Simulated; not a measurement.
A computed series for Mn3SnN: response to strain

The parent structure is Mn3SnN in the anti-perovskite structure (space group Pm-3m, No. 221; a = 3.8166 Å; ferromagnetic, in a low-moment state with about 0.75 μB per Mn). Axes: x, y, z lie along the cube axes.

Strains are applied to the cell and any free atomic positions relax; under biaxial strain the out-of-plane vector relaxes too; under stress the whole cell relaxes.

Method: PBEsol (PAW; 420 eV plane waves; spin-orbit coupling left out).

Notes on the quantities. pressure: mean of the normal stresses, compression positive; energy relative to the base: free energy F.

| case | volume per atom | pressure | energy relative to the base | space group |
|---|---|---|---|---|
| base | 11.12 Å³ | 0.0 GPa | 0 meV/atom | Pm-3m (No. 221) |
| biaxial strain −2.11 %, plane normal [001], relaxed out of plane | 10.83 Å³ | 7.5 GPa | +16 meV/atom | P4/mmm (No. 123) |
| biaxial strain +1.90 %, plane normal [001], relaxed out of plane | … | … | +11 meV/atom | P4/mmm (No. 123) |
| tensor shear ε_xz = +0.76 % | 11.12 Å³ | 0.0 GPa | +1.0 meV/atom | Cmmm (No. 65) |
| uniaxial stress, 8 GPa compression along z | 11.01 Å³ | – | +5.4 meV/atom | P4/mmm (No. 123) |

Question: Some entries are withheld; estimate them.

Answer: 
- biaxial strain +1.90 %, plane normal [001], relaxed out of plane, volume per atom: 11.41 Å³
- biaxial strain +1.90 %, plane normal [001], relaxed out of plane, pressure: -5.5 GPa

Only collinear ferromagnetic order was run. Real Mn3SnN is a non-collinear antiferromagnet with larger Mn moments and a larger cell, so these values describe the low-moment ferromagnetic state, not the real material. Without a gap, meshes like the base's 12×12×12 leave anisotropic stresses uncertain by several tenths of a GPa, and small strain energies with them. Beyond what the load breaks, stability against distortions was not tested.
